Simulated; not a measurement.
The parent structure is HgSe in the zinc blende structure (space group F-43m, No. 216; a = 6.260 Å). Axes: x, y, z lie along the cube axes.

Computed with DFT with PBE, PAW potentials and a 420 eV plane-wave cutoff, no spin-orbit coupling, earlier PAW set.

For the base:

| Item | Result |
|---|---|
| Pressure | 0.0 GPa |
| Shortest interatomic distance | 2.710 Å |

Now apply this change: uniaxial strain ε_xx = −0.87 %, all other strain components held at zero; the atoms relax in the strained cell.

**Question.** How does this affect the valley order?

**Answer.** The valley order (the lowest conduction-band minima on the path, energy above the VBM, named in the base's zone) is Γ 0.03 eV; L along [1-1-1] 1.11 eV.

**Question.** What happens to the energy relative to the base?

**Answer.** The energy goes up by 0.4 meV/atom.

**Question.** Estimate the effect on the pressure.

**Answer.** The pressure (mean of the normal stresses, compression positive) goes from zero to 0.4 GPa.

**Question.** What happens to the shortest interatomic distance?

**Answer.** The shortest interatomic distance decreases by 0.0078 Å, from 2.710 Å to 2.703 Å.

Spin-orbit coupling, missing from the scalar runs, can matter with Hg. No phonon test of stability was made. The final runs are not spin-polarised. Gaps under 0.05 eV, about the width of the smearing, are given as zero.
